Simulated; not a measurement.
# A computed series for AlRu: point defects

Consider an 18-atom supercell of AlRu in the CsCl type structure (space group Pm-3m, No. 221; a = 3.004 Å) at its relaxed geometry.

One neutral defect a cell, atoms relaxed at fixed cell.

All numbers come from PBE (PAW; 420 eV plane waves; scalar-relativistic without spin-orbit coupling).

```tsv
variant	largest displacement of a host atom from its site in the perfect cell	pressure
perfect supercell	–	0.1 GPa
Ru interstitial (started 1.68 Å from the nearest host atom)	0.70 Å	23.8 GPa
Al interstitial (started 1.60 Å from the nearest host atom)	1.04 Å	19.9 GPa
Ru interstitial (started 1.60 Å from the nearest host atom)	0.70 Å	23.8 GPa
```

In so small a cell the defect repeats every few ångströms: this is an ordered compound, not a dilute defect. The starting cells with the added atom had no symmetry (P1), so none constrained the relaxation. The final runs are not spin-polarised.
